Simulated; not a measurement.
A structure of PbI2 on PbI2 on PbI2 on PbI2 (PbI2 octahedral (1T); facing atoms over hollows or bridges) off equilibrium:

```xyz
12
Lattice="4.5500 0.0000 0.0000 -2.2750 3.9404 0.0000 0.0000 0.0000 42.2600" Properties=species:S:1:pos:R:3 pbc="T T T"
I      2.2750     1.3135     9.0000
Pb     0.0000     0.0000    10.8700
I      0.0000     2.6270    12.7400
I      0.0000     0.0000    15.8400
Pb     2.2750     1.3135    17.7100
I      0.0000     2.6270    19.5800
I      2.2750     1.3135    22.6800
Pb     0.0000     0.0000    24.5500
I      0.0000     2.6270    26.4200
I      0.0000     0.0000    29.5200
Pb     2.2750     1.3135    31.3900
I      0.0000     2.6270    33.2600
```

Computed with PBE+D3(BJ) (plane waves to 420 eV, PAW). No spin–orbit coupling. Its k-point mesh 9×9×1, Fermi–Dirac width 0.01 eV. A dipole correction is on.

Problem. What forces act on the atoms (eV/Å, in the order given)?

Solution. 
| atom | Fx | Fy | Fz |
|---|---|---|---|
| I1 | 0.000 | 0.000 | -0.121 |
| Pb2 | 0.000 | 0.000 | 0.017 |
| I3 | 0.000 | 0.000 | 0.046 |
| I4 | 0.000 | 0.000 | -0.034 |
| Pb5 | 0.000 | 0.000 | -0.003 |
| I6 | 0.000 | 0.000 | 0.039 |
| I7 | 0.000 | 0.000 | -0.036 |
| Pb8 | 0.000 | 0.000 | -0.004 |
| I9 | 0.000 | 0.000 | 0.037 |
| I10 | 0.000 | 0.000 | -0.044 |
| Pb11 | 0.000 | 0.000 | -0.021 |
| I12 | 0.000 | 0.000 | 0.122 |
